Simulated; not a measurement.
Quick settings and what they miss: a (100) slab of SnO (cut from a parent of space group no. 31; 8 atoms in the cell)

Self-consistent single point.

```
SnO
1.0
    4.22197     0.00000     0.00000
    0.00000     5.67410     0.00000
    0.00000     0.00000    21.03260
Sn O
4 4
Direct
  0.50857   0.22284   0.45759
  0.99917   0.77711   0.38607
  0.51335   0.20876   0.61413
  0.02041   0.76438   0.53659
  0.72030   0.89005   0.46783
  0.24721   0.12836   0.37972
  0.73756   0.89972   0.61401
  0.25342   0.10877   0.54407
```

Level of theory: LDA (PW92), default PAW files made with PBE (plane waves).

Base settings: basis.ecutwfc = 30.9 Ry; kpoints.mp_grid.grid = 7 5 1; hamiltonian.xc = lda; hamiltonian.pseudopotentials = {kind: paw} (the program's default PAW files); scf.occupations.method = cold; scf.occupations.width = 0.02 Ry.

Tight run (finer mesh or higher cutoff; not a proven limit): basis.ecutwfc: 30.9 Ry → 43.4 Ry; kpoints.mp_grid.grid: 7 5 1 → 10 7 1; scf.convergence.dr2_threshold: default (1e-07 eV) → 1e-09 eV; width narrowed by the program to 0.0882 eV. It gave top of the valence band (on the code's own zero) -1.40 eV; gap on the k-point mesh 0.63 eV; pressure averaged over the cell with its vacuum -1.35 GPa; largest force (vector length) 2.971 eV/Å.

Quick runs, as changes from the base:
- A: width narrowed by the program to 0.0906 eV
- B: kpoints.mp_grid.grid: 7 5 1 → 4 4 1
- C: basis.ecutwfc: 30.9 Ry → 18.4 Ry; kpoints.mp_grid.grid: 7 5 1 → 6 6 1; scf.occupations.method: cold → methfessel_paxton; scf.occupations.width: 0.02 Ry → 0.0367 Ry
- D: basis.ecutwfc: 30.9 Ry → 21.7 Ry; kpoints.mp_grid.grid: 7 5 1 → 4 4 1; hamiltonian.xc: lda → pbesol; scf.occupations.method: cold → gaussian; scf.occupations.width: 0.02 Ry → 0.0147 Ry; scf.convergence.dr2_threshold: default (1e-07 eV) → 0.0001 eV [PBEsol]
- E: basis.ecutwfc: 30.9 Ry → 15.4 Ry; kpoints.mp_grid.grid: 7 5 1 → 8 8 1; width narrowed by the program to 0.0957 eV
- F: basis.ecutwfc: 30.9 Ry → 24.6 Ry; kpoints.mp_grid.grid: 7 5 1 → 6 6 1; width narrowed by the program to 0.0857 eV
- G: kpoints.mp_grid.grid: 7 5 1 → 2 2 1; hamiltonian.xc: lda → b3lyp; width narrowed by the program to 0.2150 eV [B3LYP]
- H: kpoints.mp_grid.grid: 7 5 1 → 3 3 1; hamiltonian.xc: lda → hse06; width narrowed by the program to 0.1880 eV [HSE06]

Energies are extrapolated to zero smearing width, which holds to low order in the width alone.

Dashes: gap of B, C, D, left out as unsure on this mesh or at this smearing; time of B, C, D, under 30 s; energy of D, G, H, another energy zero; count of G, H, another kind of functional, whose work the count does not hold.

Gaps are read on each run's own mesh, which may miss the band edges.

† marks runs with another functional, U, potentials or spin treatment: their distance from the tight run is not a convergence error alone.

The count of work is k-points × plane waves × bands × iterations; it is no time. Core times come from one kind of shared machine and are given to one figure; runs under 30 s give none.

The starting cell comes from a database of computed structures (which also holds hypothetical and non-ambient phases and stackings), without a prior relaxation at this level. The slab is cut from that crystal, and its faces are unrelaxed. Its atoms were displaced at random. Spin polarisation is off, though cut faces can carry moments; a gap of a slab can lie between surface states. In the base run, forces exceed 1 eV/Å.

| run | energy less tight (meV/atom) | largest miss in a force vector (eV/Å) | gap on the mesh less tight (eV) | count of work / tight | core time / tight (rough) |
|---|---|---|---|---|---|
| A | 5.8 | 0.005 | 0.048 | 0.22 | 0.2 |
| B | 5.7 | 0.030 | – | 0.066 | – |
| C | 1207.4 | 0.639 | – | 0.080 | – |
| D† | – | 0.598 | – | 0.027 | – |
| E | 4276.7 | 1.985 | 0.058 | 0.15 | 0.2 |
| F | 97.9 | 0.079 | 0.002 | 0.17 | 0.1 |
| G† | – | 0.821 | 1.091 | – | 0.8 |
| H† | – | 0.330 | 0.857 | – | 2 |

Among the runs at the tight run's level, the energy misses run from 5.7 to 4276.7 meV/atom.

Keys are those of the program.
